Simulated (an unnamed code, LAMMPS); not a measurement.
Crystalline Si, 1728 atoms, one frame of classical dynamics at 800 K, cell scaled from the potential's lattice parameter to the PBE one and held. Cell 32.82 × 32.82 × 32.82 Å, Si1728, 1728 atoms. Prepared with modified Tersoff potential of Kumagai et al. (Si.tersoff.mod) in LAMMPS: 30 ps at 800 K at fixed volume, last frame. 

Basis: localised support functions (accuracy medium) on a full density matrix. k-points: zone centre alone; occupations: Fermi-Dirac, 0.069 eV; spin polarisation not allowed. Spin-orbit coupling is left out.

Q: What energy, gap and bonding does PBE, support functions at accuracy medium on the grid of 420 eV in the unnamed code give?

A: 
* **energy of this one frame (with the electrons' smearing term) over the static perfect crystal, per atom**: 79 meV/atom
* **Kohn-Sham gap of the cell on its k-mesh**: 0.38 eV
* **coordination (neighbours within 2.760 Å)**: 100.0 % 4-fold
* **Si-Si bonds, mean ± spread**: 2.376 ± 0.077 Å
* **bond angles, mean ± spread**: 109.3° ± 4.8°
* **pressure (static part)**: 0.36 GPa
